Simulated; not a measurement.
Terminations of the (111) surface of fcc Ni, ferromagnetic, measured from the surface 'clean 1x1'. Atoms come from or go to: Al: fcc Al, Au: fcc Au, Ir: fcc Ir, Ni: fcc Ni, ferromagnetic, Ru: hcp Ru, S: ⅛ S8(g), Se: trigonal Se, Si: silicon, V: bcc V, Zn: hcp Zn. ΔE is the energy of forming the row's surface from that one (negative: more stable at these reservoirs); the vacuum level's shift is aligned on the shared bottom. No zero-point or thermal terms. These are constructed structures in small cells; real faces may alloy, dewet or reconstruct in larger ones, and not all known structures of the face are among them. Slabs of about 10 Å with all that they carry, Fermi-Dirac smearing of 0.1 eV. Bottom of the slabs: a bare face, its two planes held. Relaxed from the named starts with such symmetry as they have, on meshes of like density; energies extrapolated to zero smearing; no spin-orbit coupling, no U. Spin-polarised runs, if any, are marked in brackets, and their order is one that fits the cell; the others ran without spin. Where a second, spin-polarised start was run, the lower counts. A dash marks a value that is undefined for that row (no clear gap, or no work function of a gapped slab) or was not read reliably on its mesh.

Computed with PBE (plane waves to 420 eV, PAW).

| surface | atoms added per 1x1 | ΔE per 1x1 (eV) | shift of the vacuum level (eV) | work function (eV) |
|---|---|---|---|---|
| p(2x2) layer of Se, one a cell, on the site that continues the host's stacking [spin, 15.1 μB a cell] | +0.25 Se | -0.50 | -0.13 | 4.94 |
| a layer of V in place of the second plane [spin, 2.1 μB a cell] | -1 Ni, +1 V | ? | -0.54 | 4.53 |
| a pseudomorphic layer of Ir in the other hollow [spin, 4.2 μB a cell] | +1 Ir | ? | 0.41 | 5.46 |
| (√3x√3)R30° layer of S, one a cell, on the site that continues the host's stacking [spin, 10.7 μB a cell] | +0.333 S | -0.65 | 0.24 | 5.30 |
| a pseudomorphic layer of Al in the other hollow [spin, 3.3 μB a cell] | +1 Al | ? | -0.95 | 4.11 |
| a layer of Ru in place of the third plane [spin, 2.7 μB a cell] | -1 Ni, +1 Ru | ? | -0.04 | 5.03 |
| a layer of Ir in place of the second plane [spin, 3.2 μB a cell] | +1 Ir, -1 Ni | 0.72 | 0.26 | 5.32 |
| a pseudomorphic layer of V in the host's stacking [spin, 3.3 μB a cell] | +1 V | 0.36 | 0.31 | 5.38 |
| a layer of Au in place of the second plane [spin, 3.1 μB a cell] | +1 Au, -1 Ni | 1.49 | 0.29 | 5.35 |
| a pseudomorphic layer of Zn in the other hollow [spin, 3.6 μB a cell] | +1 Zn | -0.48 | -0.53 | 4.53 |
| a pseudomorphic layer of Si in the host's stacking [spin, 3.3 μB a cell] | +1 Si | ? | -0.65 | 4.41 |
| a layer of Zn in place of the second plane [spin, 2.1 μB a cell] | -1 Ni, +1 Zn | -0.18 | 0.02 | 5.08 |

Some entries are withheld; supply them.


- a layer of V in place of the second plane [spin, 2.1 μB a cell], ΔE per 1x1 (eV): -0.20
- a pseudomorphic layer of Ir in the other hollow [spin, 4.2 μB a cell], ΔE per 1x1 (eV): 0.49
- a pseudomorphic layer of Al in the other hollow [spin, 3.3 μB a cell], ΔE per 1x1 (eV): -0.40
- a layer of Ru in place of the third plane [spin, 2.7 μB a cell], ΔE per 1x1 (eV): 0.62
- a pseudomorphic layer of Si in the host's stacking [spin, 3.3 μB a cell], ΔE per 1x1 (eV): -0.41
